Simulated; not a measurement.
rock salt PbSe, (001) cell, strained to SnTe (held in plane at the lattice of SnTe): strain +3.10 and +3.10 % in plane, -0.75 % along the normal after relaxing.

```yaml
crystal:
  lattice:
    - [4.53255, 0.00000, 0.00000]
    - [0.00000, 4.53255, 0.00000]
    - [0.00000, 0.00000, 6.17087]
  atoms:
    - { symbol: Pb, position: [0.00000, 0.00000, 0.00000] }
    - { symbol: Se, position: [0.50000, 0.50000, 0.00000] }
    - { symbol: Pb, position: [0.50000, 0.50000, 0.50000] }
    - { symbol: Se, position: [0.00000, 0.00000, 0.50000] }
```

Methods: PBE (plane waves to 420 eV, PAW); r2SCAN (plane waves to 500 eV, PAW); PBE with spin-orbit coupling (plane waves to 420 eV, PAW); HSE06 (plane waves to 420 eV, PAW); HSE06 with spin-orbit coupling (plane waves to 420 eV, PAW). Geometries and values that name no level are of the first. Values not marked SOC have no spin–orbit coupling. Its k-point mesh 7×7×5, Fermi–Dirac width 0.01 eV. HSE06 ran on meshes of its own (5×5×3, 4×4×3); its edges and gaps are taken over the mesh and over extra points off it, mostly where PBE has its edges.

All levels ran on one geometry.

```json
[
 {"level": "PBE", "mesh": "7×7×5", "gap (eV)": "0.54", "valence edge over the mean potential (eV)": "2.25", "conduction edge (eV)": "2.79"},
 {"level": "r2SCAN", "mesh": "7×7×5", "gap (eV)": "0.83", "valence edge over the mean potential (eV)": "2.08", "conduction edge (eV)": "2.91"},
 {"level": "HSE06", "mesh": "5×5×3", "gap (eV)": "[?]", "valence edge over the mean potential (eV)": "[?]", "conduction edge (eV)": "[?]"},
 {"level": "PBE+SOC", "mesh": "7×7×5", "gap (eV)": "under 0.05", "valence edge over the mean potential (eV)": "–", "conduction edge (eV)": "–"},
 {"level": "HSE06+SOC", "mesh": "4×4×3", "gap (eV)": "[?]", "valence edge over the mean potential (eV)": "[?]", "conduction edge (eV)": "[?]"}
]
```

Question: Complete the blanks.

Answer: 
- HSE06, gap (eV): 0.98
- HSE06, valence edge over the mean potential (eV): 1.95
- HSE06, conduction edge (eV): 2.93
- HSE06+SOC, gap (eV): 0.41
- HSE06+SOC, valence edge over the mean potential (eV): 1.96
- HSE06+SOC, conduction edge (eV): 2.37
